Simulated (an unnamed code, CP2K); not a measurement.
An unnamed-code input for a self-consistent single point of Mg₆SiB (Amm2, 8 atoms in the cell) (DFT, PBEsol, plane waves, PAW files made with PBE):

Unnamed-code input:
```yaml
crystal:
  lattice:
    - [3.98485800, 0.00000000, 0.00000000]
    - [0.00000000, 4.08366600, 4.34798000]
    - [0.00000000, -4.08366600, 4.34798000]
  atoms:
    - { symbol: Mg, position_ang: [0.00000000, 2.02729515, 3.14741576] }
    - { symbol: Mg, position_ang: [0.00000000, -2.02729515, 3.14741576] }
    - { symbol: Mg, position_ang: [1.99242900, 2.65258609, 5.37114665] }
    - { symbol: Mg, position_ang: [1.99242900, -2.65258609, 5.37114665] }
    - { symbol: Mg, position_ang: [1.99242900, 0.00000000, 7.01563965] }
    - { symbol: Mg, position_ang: [1.99242900, 0.00000000, 3.53473382] }
    - { symbol: Si, position_ang: [0.00000000, -0.00000000, 5.32827557] }
    - { symbol: B, position_ang: [0.00000000, 0.00000000, 1.86824005] }
kpoints:
  mp_grid: { grid: [5, 4, 4] }
hamiltonian:
  xc: pbesol
  pseudopotentials: { paw: { folder: ./paw }, kind: paw }
scf:
  occupations: { method: fermi_dirac, width: 0.136 }
output:
  forces: true
  eigenvalues: true
  stress: true
```

Give the CP2K input for the same structure, mesh, smearing and functional.

One input that does it (others would too):

```
&GLOBAL
  PROJECT mg6sib
  RUN_TYPE ENERGY_FORCE
  PRINT_LEVEL MEDIUM
&END GLOBAL
&FORCE_EVAL
  METHOD Quickstep
  STRESS_TENSOR ANALYTICAL
  &DFT
    BASIS_SET_FILE_NAME BASIS_MOLOPT
    POTENTIAL_FILE_NAME GTH_POTENTIALS
    &QS
      METHOD GPW
      EPS_DEFAULT 1E-10
    &END QS
    &MGRID
      CUTOFF 1000
      REL_CUTOFF 60
      NGRIDS 5
    &END MGRID
    &SCF
      SCF_GUESS ATOMIC
      EPS_SCF 1E-6
      MAX_SCF 100
      ADDED_MOS 12
      &DIAGONALIZATION
        ALGORITHM STANDARD
      &END DIAGONALIZATION
      &MIXING
        METHOD BROYDEN_MIXING
        ALPHA 0.3
        NBUFFER 12
      &END MIXING
      &SMEAR ON
        METHOD FERMI_DIRAC
        ELECTRONIC_TEMPERATURE [K] 1578.21
      &END SMEAR
    &END SCF
    &KPOINTS
      SCHEME MONKHORST-PACK 5 4 4
      GAMMA_CENTERED T
    &END KPOINTS
    &XC
      &XC_FUNCTIONAL
        &PBE
          PARAMETRIZATION PBESOL
        &END PBE
      &END XC_FUNCTIONAL
    &END XC
    &PRINT
      &MO
        EIGENVALUES T
        OCCUPATION_NUMBERS T
        NDIGITS 8
        FILENAME mo
        &EACH
          QS_SCF 0
        &END EACH
        ADD_LAST NUMERIC
      &END MO
      &MULLIKEN ON
      &END MULLIKEN
    &END PRINT
  &END DFT
  &SUBSYS
    &CELL
      A 3.98485800 0.00000000 0.00000000
      B 0.00000000 5.96500300 0.00000000
      C 0.00000000 0.37361300 5.95329100
      PERIODIC XYZ
    &END CELL
    &COORD
      Mg       0.00000000     3.68209350     0.67700825
      Mg       0.00000000     0.90630385     3.63246004
      Mg       1.99242900     5.73108120     1.74359987
      Mg       1.99242900     2.09913791     5.61061957
      Mg       1.99242900     5.11380523     4.80293658
      Mg       1.99242900     2.57652063     2.41989373
      Si       0.00000000     3.88386018     3.64775999
      B        0.00000000     1.36178826     1.27900504
    &END COORD
    &KIND Mg
      BASIS_SET DZVP-MOLOPT-SR-GTH
      POTENTIAL GTH-PBE-q10
    &END KIND
    &KIND Si
      BASIS_SET DZVP-MOLOPT-SR-GTH
      POTENTIAL GTH-PBE-q4
    &END KIND
    &KIND B
      BASIS_SET DZVP-MOLOPT-SR-GTH
      POTENTIAL GTH-PBE-q3
    &END KIND
  &END SUBSYS
  &PRINT
    &FORCES ON
    &END FORCES
    &STRESS_TENSOR ON
    &END STRESS_TENSOR
  &END PRINT
&END FORCE_EVAL
```

Basis settings and potentials, where a program has them, do not carry over. This input uses DFT PBEsol, GPW, DZVP-MOLOPT-SR-GTH basis, GTH-PBE potentials (GTH_POTENTIALS).

The starting cell comes from a database of computed structures (which also holds hypothetical and non-ambient phases and stackings), without a prior relaxation at this level. Its lattice was rescaled by a random factor within 2.5 % of one.
